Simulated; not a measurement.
The (100) surface of 3C silicon carbide, Si-terminated, c(4x2) alternately buckled dimers (bottom of the slab: dihydride, held)

All values below come from PBE (plane waves to 420 eV, PAW).

Model: 40-atom slab, 8.5 Å thick at the start with caps and adatoms (thin: gaps and levels are the slab's own), 5x5x1 mesh, Fermi-Dirac 0.025 eV, dipole correction, 16 atoms held, the rest relaxed; symmetry of the start imposed; no spin (no spin-polarised run to compare, though such a face may carry moments), no spin-orbit, no U. The slab shows no gap on its mesh. In PBE it lies 0.05 eV a 1x1 cell over the lowest computed structure of the same composition (p(2x1) buckled dimers).

```yaml
work_function_of_the_top_face: 4.60 eV
energy_released_by_relaxation: 0.67 eV (per 40-atom cell, from a start with buckled dimers already built in, not from the bulk-cut face)
cost: around 9 core-minutes (rough)
```
